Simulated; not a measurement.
Short convergence ladders for KNbO3 (P4mm, 5 atoms in the cell)

```yaml
crystal:
  lattice:
    - [3.99990, 0.00000, 0.00000]
    - [0.00000, 3.99990, 0.00000]
    - [0.00000, 0.00000, 3.99990]
  atoms:
    - { symbol: K, position: [0.00000, 0.00000, 0.01250] }
    - { symbol: Nb, position: [0.50000, 0.50000, 0.50000] }
    - { symbol: O, position: [0.50000, 0.00000, 0.50000] }
    - { symbol: O, position: [0.00000, 0.50000, 0.50000] }
    - { symbol: O, position: [0.50000, 0.50000, 0.00000] }
```

Base method: PBEsol, default PAW files made with PBE (plane waves).

Base settings: basis.ecutwfc = 420 eV; kpoints.mp_grid.grid = 6 6 6; hamiltonian.xc = pbesol; hamiltonian.pseudopotentials = {kind: paw} (the program's default PAW files); scf.occupations.method = fermi_dirac; scf.occupations.width = 0.01 eV.

The count of work is k-points × plane waves × bands × iterations; it is no time. 

**The cutoff for other potential files**

Level: DFT, PBEsol, plane waves, harder PAW files (source: dft) made with PBE.

In this ladder: hamiltonian.pseudopotentials = {kind: paw, source: dft}.

The second cell is the first with its lattice scaled by 0.98.

The mesh stays at the base's, so the ladder's end is converged at best in this setting alone.

The first pressure column holds the program's estimate of the finite-basis (Pulay) stress, which hides part of the cutoff error; the other is without it.

Only quantities that move along the ladder and can be compared are tabulated.

```csv
basis.ecutwfc,free energy less the last step's (meV/atom),energy of the compressed cell less the first (meV/atom),pressure (GPa),pressure without the Pulay estimate (GPa),gap on the mesh (eV),count of work / last
420 eV,1195.66,21.05,-1.73,-58.27,1.419,0.11
510 eV,332.52,21.51,-1.47,-22.77,1.478,0.15
650 eV,34.85,19.18,-1.92,-5.22,1.501,0.21
790 eV,2.18,19.40,-1.85,-2.15,1.500,0.28
930 eV,0.41,19.41,-1.85,-1.85,1.500,0.35
1115 eV,0.26,19.42,-1.85,-1.86,1.500,0.47
1395 eV,0.11,19.41,-1.85,-1.85,1.500,0.65
1860 eV,0.00,19.41,-1.85,-1.85,1.500,1.0
```

Coarsest basis.ecutwfc that holds the free energy within 5 meV/atom of the last step, with all finer ones: 790 eV, at 0.28 of the last step's count of work; the step before is off by 35 meV/atom.

Coarsest basis.ecutwfc that holds the pressure without the Pulay estimate within 0.5 GPa of the last step, with all finer ones: 790 eV, at 0.28 of the last step's count of work; the step before is off by 3.4 GPa.

Coarsest basis.ecutwfc that holds the pressure within 0.1 GPa of the last step, with all finer ones: 650 eV, at 0.21 of the last step's count of work; the step before is off by 0.38 GPa.

The energy difference between the two cells stays within 1 meV/atom of the last step's from 650 eV on, the total only from 930 eV on: much of the error is common to both cells and cancels.

At the lowest cutoff the pressure without the Pulay estimate lies 56.4 GPa under the last step's, the usual sign of Pulay stress in an incomplete plane-wave basis.

**The density cutoff**

The mesh stays at the base's, so the ladder's end is converged at best in this setting alone.

Only quantities that move along the ladder and can be compared are tabulated.

| basis.ecutrho_ratio | free energy less the last step's (meV/atom) | pressure (GPa) |
|---|---|---|
| 2 | -2.06 | -1.43 |
| 3 | 0.09 | -1.85 |
| 4 | 0.00 | -1.84 |
| 5 | 0.00 | -1.84 |
| 6 | 0.00 | -1.84 |
| 8 | 0.00 | -1.84 |
| 10 | 0.00 | -1.84 |
| 12 | 0.00 | -1.84 |
| 16 | 0.00 | -1.84 |

Coarsest basis.ecutrho_ratio that holds the free energy within 1 meV/atom of the last step, with all finer ones: 3; the step before is off by 2.1 meV/atom.

Coarsest basis.ecutrho_ratio that holds the pressure within 0.05 GPa of the last step, with all finer ones: 3; the step before is off by 0.41 GPa.

**The relaxed cell against the cutoff**

On KNbO3 (Pm-3m, 5 atoms in the cell): atoms on their sites.

In this ladder: relax = cell and atoms.

The mesh stays at the base's, so the ladder's end is converged at best in this setting alone.

Only quantities that move along the ladder and can be compared are tabulated.

| basis.ecutwfc | relaxed volume (Å³/atom) | relaxation steps |
|---|---|---|
| 210 eV | 12.831 | 10 |
| 250 eV | 12.436 | 14 |
| 295 eV | 12.574 | 11 |
| 355 eV | 12.679 | 6 |
| 420 eV | 12.671 | 6 |
| 505 eV | 12.671 | 4 |
| 630 eV | 12.671 | 4 |
| 840 eV | 12.671 | 4 |

Coarsest basis.ecutwfc that holds the relaxed volume within 0.025 Å³/atom of the last step, with all finer ones: 355 eV; the step before is off by 0.096 Å³/atom.

At the lowest cutoff the cell relaxes to a volume 1.3 % larger than at the highest. The program relaxes on a stress corrected for the finite basis.

On the base run: the starting cell has typed, rounded lattice constants, without a prior relaxation at this level. Its lattice was rescaled by up to half a per cent. One atom was moved a little off its site on purpose.

Keys are those of the program.
